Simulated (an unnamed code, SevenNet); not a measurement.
For LaWN3 (R3c, No. 161, 10 atoms in the primitive cell, a and c given for the hexagonal cell; start mp-989524), the machine-learned potential SevenNet-0 (trained on PBE and PBE+U data) gives:

```
Property                          Result
------------------------------  --------
equilibrium lattice constant a   5.709 Å
c axis length                   13.955 Å
```

Question: What does LDA (plane waves, PAW; the unnamed code) give for the same quantities?

Answer: 
- lattice constant a: 5.614 Å (falls by 1.7 %)
- lattice parameter c: 13.618 Å (shrinks by 2.4 %)

Changes are worked out from the printed values.

Unless a cell is named, each level is at its own relaxed cell (SevenNet-0 13.13, LDA 12.39 Å³/atom).

Levels without +SOC leave out spin–orbit coupling, which shifts energies and cells of such heavy elements.

Caveats: the relaxation could not lower the start's symmetry, so the cell can be a saddle point above a distorted one (SevenNet-0). The unnamed code's density-functional and Hartree–Fock values are scalar-relativistic unless marked +SOC, with PAW data made under PBE.

A start named mp-… is a Materials Project structure, which need not be a measured phase.
